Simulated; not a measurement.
Surface energy of the (10-11) surface of 6H silicon carbide in its 1x1 cell (cut with top plane 2 C, bottom plane 2 Si), relaxed from an ideal cut (the real face may reconstruct), with unlike faces, outermost plane spacing 0.33 Å in the ideal cut, from a spin-polarised start, worked from total energies, which count from the potentials' own zero.

Level of theory: PBE (plane waves to 420 eV, PAW).

Set-up: 60 atoms, C30Si30, 12.2 Å thick at the start; mesh 8x2x1; 0.025 eV smearing; dipole correction on; all atoms relaxed; held to the part of the start's symmetry that mesh and held atoms allow; spin-polarised from one start with parallel moments (other orders not tried), ending with about 2.7 μB a cell, a value that depends on the mesh; orders that need a larger cell were not tried, no spin-orbit, no U. The slab shows no gap over 0.04 eV on its mesh.

```json
[
 {"quantity": "slab, C30Si30", "value": "-26595.2463 eV"},
 {"quantity": "bulk cell, C6Si6, on the slab's in-plane mesh", "value": "-5322.9684 eV"},
 {"quantity": "area of one face", "value": "47.728 Å²"}
]
```

### Question
What surface energy follows, as the mean over the slab's two faces?

### Answer
the slab holds N = 5 bulk cells, so E(slab) − N·E(bulk) = 19.596 eV. Divided by 2A = 95.46 Å² this is 205.3 meV/Å², and with 1 eV/Å² = 16.02 J/m², γ = 3.29 J/m².
